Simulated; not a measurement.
Starting structure for CH3 on the 1x1 (111) surface of fcc Pd, one in a 2x2 cell, started at the site 'bridge Pd-Pd (span 2.8 Å)'.

```yaml
crystal:
  lattice:
    - [5.57722, 0.00000, 0.00000]
    - [-2.78861, 4.83001, 0.00000]
    - [0.00000, 0.00000, 26.00000]
  atoms:
    - { symbol: Pd, position: [0.16667, 0.33333, 0.36893] }
    - { symbol: Pd, position: [0.16667, 0.83333, 0.36893] }
    - { symbol: Pd, position: [0.66667, 0.33333, 0.36893] }
    - { symbol: Pd, position: [0.66667, 0.83333, 0.36893] }
    - { symbol: Pd, position: [0.33333, 0.16667, 0.45653] }
    - { symbol: Pd, position: [0.33333, 0.66667, 0.45653] }
    - { symbol: Pd, position: [0.83333, 0.16667, 0.45653] }
    - { symbol: Pd, position: [0.83333, 0.66667, 0.45653] }
    - { symbol: Pd, position: [0.00000, 0.00000, 0.54347] }
    - { symbol: Pd, position: [0.00000, 0.50000, 0.54347] }
    - { symbol: Pd, position: [0.50000, 0.00000, 0.54347] }
    - { symbol: Pd, position: [0.50000, 0.50000, 0.54347] }
    - { symbol: Pd, position: [0.16667, 0.33333, 0.63107] }
    - { symbol: Pd, position: [0.16667, 0.83333, 0.63107] }
    - { symbol: Pd, position: [0.66667, 0.33333, 0.63107] }
    - { symbol: Pd, position: [0.66667, 0.83333, 0.63107] }
    - { symbol: C, position: [0.16667, 0.08333, 0.69569] }
    - { symbol: H, position: [0.35135, 0.08333, 0.70992] }
    - { symbol: H, position: [0.16667, 0.26801, 0.70992] }
    - { symbol: H, position: [0.98199, 0.89865, 0.70992] }
```

Calculation: PBE (plane waves to 420 eV, PAW).

Set-up: 20 atoms, 6.8 Å thick at the start under the adsorbate (thin: gaps and levels are the slab's own); mesh 6x6x1; 0.1 eV smearing; dipole correction on; 8 atoms held, the rest relaxed; no symmetry held; no spin, no spin-orbit, no U, no dispersion correction. Held atoms (counted from 1): 1, 2, 3, 4, 5, 6, 7, 8.

### Question
Which atoms move most when this structure relaxes, how far, and what energy is gained?

### Answer
the energy falls by 0.34 eV. At the end it is bonded to Pd. In PBE it is, or lies within 0.03 eV of, the lowest of the starts that converged. Moves over a fifth of the largest (Å, atoms counted from 1):

```
atom    Δx     Δy    Δz
----  ----  -----  ----
H20   0.78  -1.27  0.47
C17   0.70  -1.21  0.51
H19   0.60  -1.25  0.47
H18   0.71  -1.10  0.47
```

Path of the relaxation:

```
step  E − E_final (eV)  largest force component (eV/Å)
----  ----------------  ------------------------------
1                0.344                           0.544
3                0.228                           0.213
5                0.180                           0.510
7                0.091                           0.077
8                0.060                           0.173
10               0.021                           0.141
12               0.002                           0.179
14               0.000                           0.023
```
